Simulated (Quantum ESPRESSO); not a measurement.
σxx against uniaxial strain in bcc W (space group 229): C11 (Quantum ESPRESSO, PBE)

```xyz
1
Lattice="-1.5683 1.5922 1.5922 1.5683 -1.5922 1.5922 1.5683 1.5922 -1.5922" Properties=species:S:1:pos:R:3 pbc="T T T"
W      0.0000     0.0000     0.0000
```

Level of theory: PBE, GBRV 1.5 ultrasoft (PBE) pseudopotentials (plane waves; Quantum ESPRESSO). Settings: ecutwfc = 52 Ry; ecutrho = 416 Ry; occupations = smearing; smearing = fd; degauss = 0.0036749 Ry; potentials = {W: w_pbe_v1.2.uspp.F.UPF}; K_POINTS = automatic 38 38 38 0 0 0; conv_thr = 1e-10 Ry; mixing_beta = 0.7. The cell above is the first row's. The rows stretch one cube axis (x) by the strain ε and hold the other two. Stress is positive in tension. In all rows the k mesh is held.

```csv
ε (%),σxx (GPa)
-1.5,?
-1.0,-5.06
-0.5,-2.34
0.0,0.30
0.5,2.84
1.0,5.29
1.5,7.67
2.0,9.96
```

### Question
Using a parabola, estimate the missing σxx at ε = -1.5 from the other rows, showing the fit.

### Answer
Least squares gives σxx = 0.293 + 5.1779·ε - 0.1729·ε². Residuals (row less fit): -0.002, -0.001, 0.007, 0.001, -0.008, -0.001, 0.003; standard error 0.006 (degrees of freedom: 4). The slope at ε = 0, 5.1779 GPa per cent, gives C11 ≈ 100 × 5.1779 = 518 GPa, for the static lattice. At the withheld row, σxx = 0.293 + 5.1779 × (-1.5) - 0.1729 × (-1.5)² = -7.863 GPa. The calculation gives -7.89 GPa, 0.027 GPa below the prediction (0.2 % of the range of σxx in the table). The row lies outside the fitted rows, so this is an extrapolation. From the scatter of the fitted rows alone, a prediction at this place has a standard error of 0.011 GPa, so the miss is 2.6 times that.

Carrying the step between the two nearest rows on in a straight line would have given -7.78, off by 0.11; series whose last step already gives the withheld value aren't shown. The reference cell has the volume at which an earlier scan in this program and functional put its minimum by a fit. The unstrained cell stands at a pressure of -0.30 GPa, and the constants belong to that pressure. Spin polarisation is off. Spin-orbit coupling is off. Without a gap such slopes are sensitive to mesh and smearing. Cutoffs and mesh are single choices, not tested for convergence of this quantity. Series with a scatter that would blur these digits, or in which a gap closes, are not shown. Strain series were run only where this level's volume lies within 10 % of a first guess from the measured size.
